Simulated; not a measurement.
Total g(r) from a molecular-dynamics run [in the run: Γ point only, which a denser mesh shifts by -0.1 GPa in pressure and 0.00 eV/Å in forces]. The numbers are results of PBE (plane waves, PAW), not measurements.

| r (Å) | g(r) |
|---|---|
| 1.02 | 0.00 |
| 1.14 | 0.00 |
| 1.26 | 0.00 |
| 1.38 | 0.00 |
| 1.50 | 0.00 |
| 1.62 | 0.00 |
| 1.74 | 0.02 |
| 1.86 | 0.95 |
| 1.98 | 2.40 |
| 2.10 | 1.41 |
| 2.22 | 0.35 |
| 2.34 | 0.06 |
| 2.46 | 0.09 |
| 2.58 | 0.71 |
| 2.70 | 2.22 |
| 2.82 | 3.36 |
| 2.94 | 2.54 |
| 3.06 | 1.04 |
| 3.18 | 0.29 |
| 3.30 | 0.31 |
| 3.42 | 0.87 |
| 3.54 | 0.85 |
| 3.66 | 0.34 |
| 3.78 | 0.30 |
| 3.90 | 0.72 |
| 4.02 | 1.10 |
| 4.14 | 0.79 |
| 4.26 | 0.62 |
| 4.38 | 1.04 |
| 4.50 | 1.42 |
| 4.62 | 1.27 |
| 4.74 | 1.38 |
| 4.86 | 1.95 |
| 4.98 | 1.93 |
| 5.10 | 1.11 |
| 5.22 | 0.39 |
| 5.34 | 0.15 |
| 5.46 | 0.32 |
| 5.58 | 0.77 |
| 5.70 | 1.09 |
| 5.82 | 1.00 |
| 5.94 | 1.04 |

### Question
Which system gave this curve?
A. InP (zinc blende), crystal, 1229 K (so hot that an open crystal may lose its volatile element)
B. Si15P, liquid, 1498 K (no melting point cited, so perhaps supercooled)
C. SiO2 (α-quartz start), crystal, 723 K
D. Li3OBr (antiperovskite; a metastable compound), crystal, 292 K

### Answer
D, Li3OBr (antiperovskite; a metastable compound), crystal, 292 K
